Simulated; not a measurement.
Defect: Au vacancy in Al2Au (Fm-3m), neutral cell. Level of theory: PBE, PAW (plane waves to 420 eV).

48-site cell at the relaxed PBE lattice, a 2×2×3 k-point mesh shifted by half a step, smearing 0.10 eV, spin-restricted, no finite-size correction. Energies are static. Spin-orbit coupling is left out. Forms of the defect that were not tried may lie lower.

Barriers: single points on a 3×3×5 k-point mesh shifted by half a step at the bands' geometries.

The step: one Al neighbour of the other sublattice jumps into the vacancy and becomes an antisite. Atoms about the jump, Cartesian Å from the middle of the jump, before and after:

| atom | x0 | y0 | z0 | x1 | y1 | z1 |
|---|---|---|---|---|---|---|
| Al1 | 0.60 | -0.60 | -0.61 | -0.60 | 0.60 | 0.61 |
| Al2 | -2.25 | -0.61 | -0.62 | -2.39 | -0.75 | -0.76 |
| Al3 | 0.61 | 2.25 | -0.61 | 0.75 | 2.39 | -0.76 |
| Al4 | 0.61 | -0.61 | 2.23 | 0.75 | -0.75 | 2.46 |
| Al5 | -2.24 | -0.60 | 2.22 | -2.28 | -0.69 | 2.29 |
| Al6 | 0.61 | 2.25 | 2.22 | 0.69 | 2.28 | 2.28 |
| Al7 | -2.25 | 2.25 | -0.61 | -2.28 | 2.28 | -0.72 |

**Question.** Give the saddle-point geometry and the barrier.

**Answer.** 
```tsv
atom	x	y	z
Al1	-0.21	0.22	0.25
Al2	-2.43	-0.75	-0.77
Al3	0.76	2.43	-0.77
Al4	0.76	-0.76	2.50
Al5	-2.19	-0.64	2.19
Al6	0.65	2.19	2.19
Al7	-2.18	2.19	-0.68
```
It lies 0.43 eV above the start and 0.061 eV above the end. The saddle point's order was not checked, and it lies on a symmetry element of the cell, where a band can be held.
